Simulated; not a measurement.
**Several settings converged on Hf2Hg (I4mm, 3 atoms in the cell)**

```
Hf2Hg
1.0
   -1.66004     1.66004     5.78415
    1.66004    -1.66004     5.78415
    1.66004     1.66004    -5.78415
Hf Hg
2 1
Cartesian
  0.00000   0.00000   7.75136
  0.00000   0.00000   3.86694
  0.00000   0.00000   0.00000
```

Base method: PBEsol, default PAW files made with PBE (plane waves).

Base settings: basis.ecutwfc = 30.9 Ry; kpoints.mp_grid.grid = 12 12 12; hamiltonian.xc = pbesol; hamiltonian.pseudopotentials = {kind: paw} (the program's default PAW files); scf.occupations.method = fermi_dirac; scf.occupations.width = 0.0073 Ry.

The count of work is k-points × plane waves × bands × iterations; it is no time. Core times come from one kind of shared machine, to one figure; runs under 30 s give none.

**The k-point mesh at a smearing width of 0.02 eV**

In this ladder: scf.occupations.width = 0.0015 Ry.

Only quantities that move along the ladder and can be compared are tabulated.

```tsv
kpoints.mp_grid.grid	free energy less the last step's (meV/atom)	pressure (GPa)	largest difference of a force vector from the last step's (eV/Å)	count of work / last
5 5 5	7.91	-1.35	0.070	0.011
7 7 7	-1.27	-1.22	0.070	0.027
10 10 10	-0.46	-1.19	0.002	0.078
15 15 15	-0.32	-1.21	0.000	0.20
27 27 27	0.00	-1.21	0.000	1.0
```

Coarsest kpoints.mp_grid.grid that holds the free energy within 5 meV/atom of the last step, with all finer ones: 7 7 7, at 0.027 of the last step's count of work; the step before is off by 7.9 meV/atom.

Coarsest kpoints.mp_grid.grid that holds the forces within 0.01 eV/Å of the last step, with all finer ones: 10 10 10, at 0.078 of the last step's count of work; the step before is off by 0.070 eV/Å.

Coarsest kpoints.mp_grid.grid that holds the pressure within 0.1 GPa of the last step, with all finer ones: 7 7 7, at 0.027 of the last step's count of work; the step before is off by 0.14 GPa.

**The width of Fermi-Dirac smearing**

In this ladder: kpoints.mp_grid.grid = 20 20 20.

Narrow widths need finer meshes than wide ones; the mesh ladder above, at a still narrower width, shows that this mesh is fine enough here.

Only quantities that move along the ladder and can be compared are tabulated; pressure and forces are left out.

| scf.occupations.width | free energy less the last step's (meV/atom) | energy extrapolated to zero width less the last step's (meV/atom) | core time / last (rough) |
|---|---|---|---|
| 0.0735 Ry | -1293.44 | -11.91 | 1 |
| 0.0367 Ry | -295.24 | 24.89 | 1.0 |
| 0.022 Ry | -90.89 | 4.30 | 0.9 |
| 0.0073 Ry | 0.00 | 0.00 | 1 |

Widest scf.occupations.width that holds the energy extrapolated to zero width within 2 meV/atom: not settled: the last two steps still differ by 4.3 meV/atom, over half the tolerance, so the ladder does not show it.

Widest scf.occupations.width that holds the free energy within 5 meV/atom: not settled: the last two steps still differ by 91 meV/atom, over half the tolerance, so the ladder does not show it.

The extrapolation to zero width removes most of the smearing's effect on the energy.

On the base run: the starting cell comes from a database of computed structures (which also holds hypothetical and non-ambient phases and stackings), without a prior relaxation at this level. Its lattice was rescaled by up to half a per cent. One atom was moved a little off its site on purpose, which lowers the symmetry from I4/mmm to I4mm. The program's pressure includes its estimate of the finite-basis (Pulay) stress.

Left out of this page: 2 runs of the series outside the window shown, repeating another row's setting, or not comparable.

Keys are those of the program.
